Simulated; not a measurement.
## How the band gap of Li₂CN₂ (I4/mmm, No. 139, 5 atoms in the cell; start COD 4031435) moves with the method

No measured value is used here.

```csv
level (code),value (eV)
PBE,___
PBEsol,3.61 (direct)
r²SCAN,4.03 (direct)
```

Question: Complete the blanks.

Answer: 
- PBE, value (eV): 3.75 (direct)

Computed values are for a static lattice.  Values are at the measured cell. Cutoffs differ between the levels. The program's density-functional and Hartree–Fock values are scalar-relativistic unless marked +SOC, with PAW data made under PBE.
